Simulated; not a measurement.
## Defect calculation: B interstitial started as a split pair with Ge in germanium

The numbers are results of PBE, PAW (plane waves to 420 eV), not measurements. Set-up: 64-site cell; 2×2×2 shifted k-points; start: split with Ge along <100>; the functional closes the host's gap; not converged in cell size; relaxed from one start, so a lower configuration may exist.

Neighbours after relaxation, in Å: of the emptied site: Ge 0.87, B 1.07, Ge 2.56, Ge 2.57, Ge 2.85, Ge 2.85; of the Ge atom: B 1.94, Ge 2.42, Ge 2.42, Ge 3.20, Ge 3.21; of the B atom: Ge 1.94, Ge 2.03, Ge 2.03.

Formation energies E_f are those of the neutral cell. Chemical conditions: host crystal and elements as references (Δμ(B) = 0.00 eV; B taken from its element, since no compound that bounds it was computed at this level; only phases computed here count, gases as isolated molecules at 0 K). Reference phases: B: alpha boron.

The name describes the start; the neighbours show where the atoms ended.

| charge | moment (μB) | largest move off a lattice site, split pair left out (Å) | E_f, host crystal and elements as references (eV) |
|---|---|---|---|
| 0† | quenched | 0.36 | 3.57 |

† Not settled in this cell, so no level is given: charge 0: a level filled in part. The Fermi level lies at the host's conduction band edge on this k-mesh, so the odd electron probably sits in a host-like band and not on the defect. The lost moment is then no property of an isolated neutral defect, and E_f depends on the mesh and cell size.

Starting moments that weren't kept: charge 0 began with 1 μB and ended with 0.0.
